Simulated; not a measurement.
This concerns the energy change on adding 2 H to slab B from H2 (gas). Reaction: cell B + H2 (gas) → cell A. Negative: the products are lower in energy.

Cell A: a slab of SiC (4H, P6₃mc) cut along (0001), 102 atoms, hexagonal cell of 9.28 Å (74.6 Å²), symmetry P1 within 0.02 Å, 11.9 Å thick under 16 Å of vacuum, in-plane vectors held at the crystal's; planes from bottom to top: H9 | C9 | Si9 | C9 | Si9 | C9 | Si9 | C10HSi9 | H10O9, its two faces unlike (dipole correction applied); added, foreign or displaced atoms, above the top plane and below the bottom plane and within the planes: CH bound through C to 1 C at 1.53 Å and 2 Si at 1.82 Å; nine times H bound to 1 C at 1.11 Å; two times OH bound through O to 1 Si at 1.67 Å; OH bound through O to 1 Si at 1.72 Å; four times OH bound through O to 1 Si at 1.66 Å; OH bound through O to 1 Si at 1.65 Å and others; against B it holds 2 H more, on a cell with nine atoms a plane; spin state with PBE: run without spin, k-point mesh 3×3×1.
```yaml
crystal:
  lattice:
    - [9.28229, 0.00000, 0.00000]
    - [-4.64114, 8.03870, 0.00000]
    - [0.00000, 0.00000, 28.01698]
  atoms:
    - { symbol: Si, position: [0.10838, 0.21653, 0.61911] }
    - { symbol: C, position: [0.99620, 0.99431, 0.59710] }
    - { symbol: Si, position: [0.99894, 0.99809, 0.52900] }
    - { symbol: C, position: [0.22057, 0.11122, 0.50569] }
    - { symbol: Si, position: [0.22145, 0.11089, 0.43798] }
    - { symbol: C, position: [0.99922, 0.99819, 0.41548] }
    - { symbol: Si, position: [0.99954, 0.99875, 0.34781] }
    - { symbol: C, position: [0.11085, 0.22136, 0.32666] }
    - { symbol: Si, position: [0.07841, 0.52401, 0.63043] }
    - { symbol: C, position: [0.99488, 0.32601, 0.59710] }
    - { symbol: Si, position: [0.00088, 0.33418, 0.52922] }
    - { symbol: C, position: [0.22325, 0.44486, 0.50639] }
    - { symbol: Si, position: [0.22241, 0.44405, 0.43816] }
    - { symbol: C, position: [0.00037, 0.33341, 0.41533] }
    - { symbol: Si, position: [0.00013, 0.33315, 0.34770] }
    - { symbol: C, position: [0.11110, 0.55521, 0.32637] }
    - { symbol: Si, position: [0.11018, 0.88567, 0.61934] }
    - { symbol: C, position: [0.99654, 0.65866, 0.59973] }
    - { symbol: Si, position: [0.99940, 0.66297, 0.52993] }
    - { symbol: C, position: [0.22077, 0.77718, 0.50472] }
    - { symbol: Si, position: [0.22103, 0.77761, 0.43743] }
    - { symbol: C, position: [0.99888, 0.66559, 0.41522] }
    - { symbol: Si, position: [0.99937, 0.66591, 0.34758] }
    - { symbol: C, position: [0.11079, 0.88816, 0.32628] }
    - { symbol: Si, position: [0.43994, 0.21840, 0.61777] }
    - { symbol: C, position: [0.33010, 0.00569, 0.59397] }
    - { symbol: Si, position: [0.33187, 0.00021, 0.52694] }
    - { symbol: C, position: [0.55524, 0.11057, 0.50519] }
    - { symbol: Si, position: [0.55546, 0.11079, 0.43752] }
    - { symbol: C, position: [0.33300, 0.00006, 0.41490] }
    - { symbol: Si, position: [0.33321, 0.99977, 0.34735] }
    - { symbol: C, position: [0.44455, 0.22209, 0.32626] }
    - { symbol: Si, position: [0.44241, 0.52716, 0.63080] }
    - { symbol: C, position: [0.32967, 0.32732, 0.59710] }
    - { symbol: Si, position: [0.33295, 0.33292, 0.52936] }
    - { symbol: C, position: [0.55435, 0.44325, 0.50641] }
    - { symbol: Si, position: [0.55513, 0.44391, 0.43829] }
    - { symbol: C, position: [0.33327, 0.33305, 0.41529] }
    - { symbol: Si, position: [0.33336, 0.33298, 0.34768] }
    - { symbol: C, position: [0.44445, 0.55506, 0.32631] }
    - { symbol: Si, position: [0.45976, 0.91840, 0.61437] }
    - { symbol: C, position: [0.30195, 0.60953, 0.63564] }
    - { symbol: Si, position: [0.33936, 0.67035, 0.52557] }
    - { symbol: C, position: [0.56013, 0.77877, 0.50434] }
    - { symbol: Si, position: [0.55751, 0.77777, 0.43713] }
    - { symbol: C, position: [0.33364, 0.66659, 0.41520] }
    - { symbol: Si, position: [0.33338, 0.66626, 0.34755] }
    - { symbol: C, position: [0.44449, 0.88855, 0.32622] }
    - { symbol: Si, position: [0.77458, 0.21772, 0.61741] }
    - { symbol: C, position: [0.67393, 0.00433, 0.59347] }
    - { symbol: Si, position: [0.66913, 0.00092, 0.52668] }
    - { symbol: C, position: [0.89165, 0.11240, 0.50563] }
    - { symbol: Si, position: [0.89008, 0.11130, 0.43793] }
    - { symbol: C, position: [0.66760, 0.00036, 0.41486] }
    - { symbol: Si, position: [0.66705, 0.99991, 0.34730] }
    - { symbol: C, position: [0.77806, 0.22224, 0.32626] }
    - { symbol: Si, position: [0.77183, 0.55397, 0.61944] }
    - { symbol: C, position: [0.66381, 0.33150, 0.59657] }
    - { symbol: Si, position: [0.66527, 0.33187, 0.52866] }
    - { symbol: C, position: [0.88814, 0.44284, 0.50647] }
    - { symbol: Si, position: [0.88890, 0.44387, 0.43832] }
    - { symbol: C, position: [0.66679, 0.33334, 0.41531] }
    - { symbol: Si, position: [0.66678, 0.33318, 0.34760] }
    - { symbol: C, position: [0.77774, 0.55484, 0.32597] }
    - { symbol: Si, position: [0.77346, 0.88611, 0.61886] }
    - { symbol: C, position: [0.65440, 0.66131, 0.59907] }
    - { symbol: Si, position: [0.66236, 0.66368, 0.53009] }
    - { symbol: C, position: [0.88692, 0.77421, 0.50764] }
    - { symbol: Si, position: [0.88801, 0.77593, 0.43887] }
    - { symbol: C, position: [0.66713, 0.66544, 0.41503] }
    - { symbol: Si, position: [0.66698, 0.66582, 0.34743] }
    - { symbol: C, position: [0.77777, 0.88819, 0.32622] }
    - { symbol: H, position: [0.11044, 0.22071, 0.28717] }
    - { symbol: H, position: [0.11082, 0.55524, 0.28689] }
    - { symbol: H, position: [0.10991, 0.88781, 0.28680] }
    - { symbol: H, position: [0.44509, 0.22307, 0.28678] }
    - { symbol: H, position: [0.44442, 0.55491, 0.28684] }
    - { symbol: H, position: [0.44421, 0.88809, 0.28674] }
    - { symbol: H, position: [0.77867, 0.22343, 0.28678] }
    - { symbol: H, position: [0.77778, 0.55432, 0.28651] }
    - { symbol: H, position: [0.77845, 0.88813, 0.28674] }
    - { symbol: O, position: [0.10763, 0.21603, 0.67881] }
    - { symbol: H, position: [0.21854, 0.27626, 0.69321] }
    - { symbol: O, position: [0.01464, 0.50068, 0.68903] }
    - { symbol: H, position: [0.10960, 0.54494, 0.71039] }
    - { symbol: O, position: [0.11741, 0.88015, 0.67833] }
    - { symbol: H, position: [0.20247, 0.98676, 0.69145] }
    - { symbol: O, position: [0.42588, 0.19852, 0.67726] }
    - { symbol: H, position: [0.47172, 0.12804, 0.68762] }
    - { symbol: O, position: [0.46394, 0.50292, 0.68839] }
    - { symbol: H, position: [0.56561, 0.50113, 0.69730] }
    - { symbol: O, position: [0.46820, 0.93043, 0.67428] }
    - { symbol: H, position: [0.57248, 0.94136, 0.68655] }
    - { symbol: O, position: [0.76617, 0.20097, 0.67647] }
    - { symbol: H, position: [0.85685, 0.29774, 0.69265] }
    - { symbol: O, position: [0.76633, 0.55663, 0.67869] }
    - { symbol: H, position: [0.86044, 0.55450, 0.69406] }
    - { symbol: O, position: [0.76366, 0.88904, 0.67811] }
    - { symbol: H, position: [0.85988, 0.98253, 0.69306] }
    - { symbol: C, position: [0.33472, 0.71037, 0.58971] }
    - { symbol: H, position: [0.34396, 0.68875, 0.66758] }
    - { symbol: H, position: [0.22623, 0.72407, 0.58343] }
```

Cell B: a slab of SiC (4H, P6₃mc) cut along (0001), 100 atoms, hexagonal cell of 9.28 Å (74.6 Å²), symmetry P1 within 0.02 Å, 11.8 Å thick under 16 Å of vacuum, in-plane vectors held at the crystal's; planes from bottom to top: H9 | C9 | Si9 | C9 | Si9 | Si9C9 | C9 | Si9C | H9O9, its two faces unlike (dipole correction applied); added, foreign or displaced atoms, above the top plane and below the bottom plane and within the planes: C bound to 1 C at 1.40 Å and 2 Si at 1.80–1.81 Å; nine times H bound to 1 C at 1.11 Å; three times OH bound through O to 1 Si at 1.67 Å; OH bound through O to 1 Si at 1.71 Å; four times OH bound through O to 1 Si at 1.66 Å; OH bound through O to 1 Si at 1.65 Å; spin state with PBE: parallel moments, net moment 2.0 μB a cell, k-point mesh 3×3×1.
```xyz
100
Lattice="9.2823 0.0000 0.0000 -4.6411 8.0387 0.0000 0.0000 0.0000 27.8576" Properties=species:S:1:pos:R:3 pbc="T T T"
Si     0.0109     1.7414    17.3202
C      4.6478     7.9937    16.6981
Si     4.6415     8.0195    14.7903
C      1.5371     0.8916    14.1456
Si     1.5418     0.8887    12.2421
C     -0.0001    -0.0151    11.6092
Si    -0.0006    -0.0115     9.7120
C     -0.0010     1.7764     9.1155
Si    -1.7076     4.2658    17.5800
C      7.7195     2.6159    16.7095
Si    -1.5485     2.6774    14.7990
C      0.0006     3.5604    14.1454
Si    -0.0002     3.5583    12.2339
C     -1.5484     2.6740    11.5975
Si    -1.5488     2.6738     9.7029
C     -1.5489     4.4591     9.1038
Si    -3.0652     7.1125    17.3149
C     -3.0626     5.3102    16.7344
Si    -3.0751     5.3339    14.8033
C     -1.5789     6.2554    14.0799
Si    -1.5666     6.2519    12.2000
C     -3.1057     5.3462    11.5881
Si    -3.1012     5.3495     9.6944
C     -3.0975     7.1381     9.1033
Si     3.1099     1.7293    17.2740
C      3.0753    -0.0069    16.6232
Si     3.0868    -0.0106    14.7381
C      4.6402     0.8842    14.1207
Si     4.6401     0.8869    12.2225
C      3.0888     0.0017    11.5819
Si     3.0911    -0.0022     9.6904
C      3.0930     1.7841     9.1002
Si     1.7010     4.2612    17.6420
C      1.5697     2.6178    16.7179
Si     1.5482     2.6762    14.8079
C      3.0864     3.5622    14.1530
Si     3.0892     3.5667    12.2443
C      1.5468     2.6726    11.5985
Si     1.5468     2.6731     9.7037
C      1.5466     4.4585     9.1043
Si     0.0150     7.2769    17.2248
C     -0.0087     4.8599    17.5536
Si    -0.0016     5.3840    14.6148
C      1.5734     6.2608    14.0821
Si     1.5637     6.2537    12.2014
C     -0.0009     5.3534    11.5933
Si    -0.0010     5.3518     9.6970
C     -0.0009     7.1398     9.1008
Si     6.1752     1.7366    17.2716
C      6.2249     0.0067    16.6182
Si     6.1988    -0.0022    14.7350
C      7.7488     0.8943    14.1403
Si     7.7408     0.8899    12.2390
C      6.1922     0.0029    11.5817
Si     6.1893    -0.0018     9.6901
C      6.1868     1.7846     9.1002
Si     4.6272     4.4506    17.3012
C      4.6378     2.6591    16.6676
Si     4.6370     2.6659    14.7693
C      6.1904     3.5595    14.1511
Si     6.1895     3.5656    12.2423
C      4.6392     2.6769    11.6002
Si     4.6397     2.6759     9.7020
C      4.6396     4.4565     9.0912
Si     3.0862     7.1223    17.3092
C      3.0410     5.3168    16.7461
Si     3.0626     5.3355    14.8124
C      4.6363     6.2215    14.1834
Si     4.6387     6.2356    12.2593
C      3.1017     5.3466    11.5885
Si     3.0983     5.3496     9.6951
C      3.0956     7.1383     9.1039
H     -0.0007     1.7686     8.0093
H     -1.5500     4.4563     7.9978
H     -3.1084     7.1400     7.9974
H      3.0945     1.7962     7.9944
H      1.5482     4.4551     7.9983
H     -0.0010     7.1354     7.9946
H      6.1850     1.7972     7.9944
H      4.6388     4.4484     7.9856
H      3.1073     7.1397     7.9980
O     -0.0187     1.7444    18.9905
H      0.7443     2.1810    19.4176
O     -2.1179     4.0882    19.2315
H     -1.4544     4.5404    19.7810
O     -2.9753     7.0926    18.9675
H     -2.4735     7.8582    19.3159
O      3.1053     1.6036    18.9438
H      4.0030     1.4404    19.3017
O      1.9718     4.1118    19.2619
H      2.9226     4.1544    19.5161
O      0.0395     7.2364    18.8838
H      0.9541     7.2272    19.2414
O      6.1026     1.6437    18.9366
H      6.5573     2.3923    19.3805
O      4.5716     4.4726    18.9640
H      5.4568     4.5075    19.3909
O      2.9902     7.1370    18.9705
H      3.4641     7.8757    19.3964
C     -0.0029     5.6403    16.3911
```

Reference: an isolated H2 molecule (singlet) in a box of 11 × 11 × 13 Å.

Computed with an electronic-structure code (plane waves, PAW), its PAW set soft_1, cutoff 420 eV, 500 eV for r2SCAN. The structures are at rest with PBE, within the held lattices; other levels are single points on them. HSE06 runs on coarser k-point meshes, mended by the PBE difference between the two meshes. Neutral cells; Fermi-Dirac smearing of at most 0.05 eV in the solids, energies taken to zero width. The lattices are those relaxed with PBE, so at other levels the solids can be strained, which adds to the spread. Larger cells are relaxed from a start prepared with the learned potential CHGNet, on a coarser mesh till forces fall under 0.03 eV/Å, which some starts already meet. A dispersion term (D3(BJ), or D4 for r2SCAN) was computed beside these levels and is taken off wherever the name lacks it. Static lattices, no vibrational contributions. No structure search was made; lower ones may exist. Spin states are those reached from the starting moments, not proven ground states. Values are for these cell sizes.

Task: Estimate the value that r2SCAN returns for this input.

Result: -1.52 eV, for cell B + H2 (gas) → cell A.

Task: How does the value move with the functional?

Result: 
```tsv
Functional	value (eV)	less r2SCAN
PBE	-1.67	-0.15
HSE06	-1.83	-0.31
```

The levels shown span 0.31 eV, from HSE06 (-1.83) to r2SCAN (-1.52).

The program is a code for electronic structure.
